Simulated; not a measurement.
Given:

```xyz
2
Lattice="3.5203 0.0000 0.0000 0.0000 3.5203 0.0000 0.0000 0.0000 3.5203" Properties=species:S:1:pos:R:3 pbc="T T T"
Y      0.0000     0.0000     0.0000
Zn     1.7602     1.7602     1.7602
```

Level of theory: PBEsol, DFPT electron-phonon coupling, linearised Boltzmann equation (plane waves, PAW, scalar-relativistic). Geometry: relaxed with this functional, without spin-orbit coupling.

Q: What phonon-limited resistivity does this give at 300 K?

A: 67 μΩ·cm.

A metal at this level (no band gap). Only scattering by harmonic phonons is included (no impurities, grain boundaries, electron-electron scattering or thermal expansion). Spin-orbit coupling is left out. The phonon frequencies aren't all fully converged on the k mesh. Halving the electron mesh (24x24x24) moves the resistivity by up to 2 % at 300 K. Smearing 0.20 eV; phonons on a 4x4x4 q mesh, which this run doesn't test.

Formula and space group known from diffraction (Crystallography Open Database), not checked to be the room-temperature form: YZn (Pm-3m).
